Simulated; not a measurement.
Base system: V in the bcc (W type) structure (space group Im-3m, No. 229; a = 2.999 Å; relaxed with 0.1 eV smearing). Axes: x, y, z lie along the cube axes.

Computed with PBE, no spin-orbit coupling, earlier PAW set.

Base values:

* **Shortest interatomic distance**: 2.597 Å

The change: uniaxial strain ε_zz = +0.91 %, all other strain components held at zero, atoms relaxed at fixed cell.

Problem. Predict the new energy relative to the base, stress and shortest interatomic distance.

Solution. The energy grows by 0.9 meV/atom; the stress (xx, yy, zz, yz, xz, xy; compression positive) comes out as (-1.2, -1.2, -2.4, 0.0, 0.0, 0.0) GPa; the shortest interatomic distance rises by 0.008 Å, from 2.597 Å to 2.605 Å.

No phonon test of stability was made. Starting moments died away, wholly or in part, for the base; another magnetic solution may exist. All final runs are without spin polarisation.
